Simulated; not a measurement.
Ti_Zr in monoclinic ZrO2 (start: the Zr site; 96-site cell, 2×2×2 shifted sampling), Zr-rich (Δμ(Zr) = 0.00 eV, Δμ(Ti) = -0.15 eV, bounded by Ti3O (P-31c); only phases computed here count, gases as isolated molecules at 0 K). Level of theory: PBE, PAW (plane waves to 420 eV). In charge state 0 (not spin-polarised) the formation energy is 1.76 eV. The crystal has 2.77 × 10^22 Zr sites per cm³.

Question: Estimate the equilibrium concentration at 1300 K in the dilute limit, leaving out vibrational entropy and degeneracy.

Answer: kT = 0.1120 eV; c = N exp(−E_f / kT) = 2.77 × 10^22 × exp(−15.7) ≈ 4 × 10^15 cm^-3. An error of 0.2 eV in E_f moves this by a factor of 6.
